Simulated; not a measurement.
A computed series for CsSnI3: response to strain

Start from CsSnI$_{3}$ in the cubic perovskite structure (space group Pm-3m, No. 221).

```xyz
5
Lattice="6.1305 0.0000 0.0000 0.0000 6.1305 0.0000 0.0000 0.0000 6.1305" Properties=species:S:1:pos:R:3 pbc="T T T"
Cs     0.0000     0.0000     0.0000
Sn     3.0653     3.0653     3.0653
I      3.0653     0.0000     3.0653
I      0.0000     3.0653     3.0653
I      3.0653     3.0653     0.0000
```

Strains are applied to the cell and any free atomic positions relax.

Level of theory: PBEsol, no spin-orbit coupling.

Notes on the quantities. energy relative to the base: free energy F.

```
case                      energy relative to the base  pressure  volume per atom
------------------------  ---------------------------  --------  ---------------
base                                       0 meV/atom   0.0 GPa         46.08 Å³
isotropic strain −3.00 %                 +24 meV/atom   2.1 GPa         42.06 Å³
isotropic strain −2.40 %                            …   1.6 GPa         42.84 Å³
isotropic strain −1.80 %                +8.1 meV/atom   1.1 GPa         43.64 Å³
isotropic strain −1.20 %                +3.5 meV/atom   0.7 GPa         44.44 Å³
isotropic strain −0.60 %                +0.9 meV/atom         …         45.26 Å³
```

Problem. Complete the table.

Solution. 
- isotropic strain −2.40 %, energy relative to the base: +15 meV/atom
- isotropic strain −0.60 %, pressure: 0.3 GPa

Stability against distortions was not tested. The final runs are not spin-polarised. Many cubic perovskites are stable only at high temperature; tilts and polar distortions were not tested.
